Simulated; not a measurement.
SiO2 (C2/c, No. 15) was calculated with PBE-D4 (plane waves, PAW).

Run with plane-wave cutoff 500 eV, 8×8×6 k mesh (along the axes of the cell as run), gaussian smearing 0.02 eV, scalar-relativistic PAW data made under PBE.

Cell (relaxed at this level):

```xyz
24
Lattice="3.5919 -6.2344 -0.0002 3.5919 6.2344 -0.0002 -3.5360 0.0000 6.2384" Properties=species:S:1:pos:R:3 pbc="T T T"
Si     4.6461     1.7640     0.4507
Si     0.7697     1.7640     2.6682
Si    -0.9984    -1.7640     5.7874
Si     2.8781    -1.7640     3.5699
Si     3.7217     1.1490     3.3744
Si    -1.8420     1.1490     5.9829
Si    -0.0740    -1.1490     2.8637
Si     5.4897    -1.1490     0.2552
O      1.7959    -3.1172    -0.0001
O      0.0279     3.1172     3.1191
O      0.9399    -4.5526     4.6786
O      2.7079     4.5526     1.5594
O     -0.2756     1.5767     5.8556
O      2.1554     1.5767     3.5017
O      3.9234    -1.5767     0.3825
O      1.4924    -1.5767     2.7363
O      4.3508     1.8335     2.0478
O      1.0650     1.8335     1.0710
O     -0.7031    -1.8335     4.1902
O      2.5828    -1.8335     5.1670
O     -0.1904     0.4773     2.9830
O      5.6061     0.4773     0.1358
O      3.8381    -0.4773     3.2551
O     -1.9584    -0.4773     6.1022
```

Question: What does this level give for the band gap?

Answer: 
- band gap = 5.67 eV (on the SCF k mesh)

Note: the relaxation could not lower the start's symmetry, so the cell can be a saddle point above a distorted one.

Static lattice: no zero-point or thermal effects.

The program is a code for electronic structure.
